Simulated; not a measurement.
(ZnSe)6/(ZnTe)6 zinc blende (001) superlattice on ZnTe

A (001) superlattice of 6 double layers of ZnSe and 6 of ZnTe (both in the zinc blende type), in-plane lattice that of ZnTe; the cell holds Zn12Se6Te6.

Computed with PBE (plane waves to 420 eV, PAW). Scalar-relativistic, without spin–orbit coupling; with elements this heavy it can move edges by tenths of an eV. Its k-point mesh 6×6×1, Fermi–Dirac width 0.01 eV.

period: 34.12 Å
in-plane lattice vector: 4.370 Å
PBE gap of the superlattice over the mesh and listed points off it: 0.76 eV

```yaml
crystal:
  lattice:
    - [4.36992, 0.00000, 0.00000]
    - [0.00000, 4.36992, 0.00000]
    - [0.00000, 0.00000, 34.12176]
  atoms:
    - { symbol: Zn, position: [0.00000, 0.00000, 0.00494] }
    - { symbol: Se, position: [0.50000, 0.00000, 0.04353] }
    - { symbol: Zn, position: [0.50000, 0.50000, 0.08174] }
    - { symbol: Se, position: [0.00000, 0.50000, 0.11974] }
    - { symbol: Zn, position: [0.00000, 0.00000, 0.15780] }
    - { symbol: Se, position: [0.50000, 0.00000, 0.19585] }
    - { symbol: Zn, position: [0.50000, 0.50000, 0.23390] }
    - { symbol: Se, position: [0.00000, 0.50000, 0.27194] }
    - { symbol: Zn, position: [0.00000, 0.00000, 0.30999] }
    - { symbol: Se, position: [0.50000, 0.00000, 0.34805] }
    - { symbol: Zn, position: [0.50000, 0.50000, 0.38605] }
    - { symbol: Se, position: [0.00000, 0.50000, 0.42426] }
    - { symbol: Zn, position: [0.00000, 0.00000, 0.46286] }
    - { symbol: Te, position: [0.50000, 0.00000, 0.50783] }
    - { symbol: Zn, position: [0.50000, 0.50000, 0.55290] }
    - { symbol: Te, position: [0.00000, 0.50000, 0.59817] }
    - { symbol: Zn, position: [0.00000, 0.00000, 0.64340] }
    - { symbol: Te, position: [0.50000, 0.00000, 0.68865] }
    - { symbol: Zn, position: [0.50000, 0.50000, 0.73390] }
    - { symbol: Te, position: [0.00000, 0.50000, 0.77914] }
    - { symbol: Zn, position: [0.00000, 0.00000, 0.82439] }
    - { symbol: Te, position: [0.50000, 0.00000, 0.86963] }
    - { symbol: Zn, position: [0.50000, 0.50000, 0.91489] }
    - { symbol: Te, position: [0.00000, 0.50000, 0.95996] }
```
